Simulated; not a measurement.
Start of a relaxation of MoSe2 on TiS2 (TiS2 octahedral (1T); MoSe2 trigonal-prismatic (1H); facing atoms over hollows or bridges; layers strained to one cell):

```
CELL_PARAMETERS angstrom
      3.37198     0.00000     0.00000
     -1.68599     2.92022     0.00000
      0.00000     0.00000    27.30000
ATOMIC_POSITIONS crystal
  S  0.66667 0.33333 0.32967
  Ti 0.00000 0.00000 0.38205
  S  0.33333 0.66667 0.43443
  Se 0.66667 0.33333 0.54799
  Mo 0.33333 0.66667 0.60916
  Se 0.66667 0.33333 0.67033
```

Method: PBE+D3(BJ) (plane waves to 420 eV, PAW). Spin–orbit coupling is left out; the runs are not spin-polarised. Its k-point mesh 15×15×1, Fermi–Dirac width 0.05 eV. A dipole correction is on.

Held fixed: the whole cell; free forces relaxed under 0.012 eV/Å.

Problem. What does it relax into, and how much energy is released?

Solution. The energy falls by 0.029 eV, and the end has space group P3m1, which the start had and the run cannot lower; the largest move of an atom within the cell is 0.174 Å (Se6).

```
CELL_PARAMETERS angstrom
      3.37198     0.00000     0.00000
     -1.68599     2.92022     0.00000
      0.00000     0.00000    27.30000
ATOMIC_POSITIONS crystal
  S  0.66667 0.33333 0.33502
  Ti 0.00000 0.00000 0.38736
  S  0.33333 0.66667 0.43974
  Se 0.66667 0.33333 0.54375
  Mo 0.33333 0.66667 0.60379
  Se 0.66667 0.33333 0.66397
```
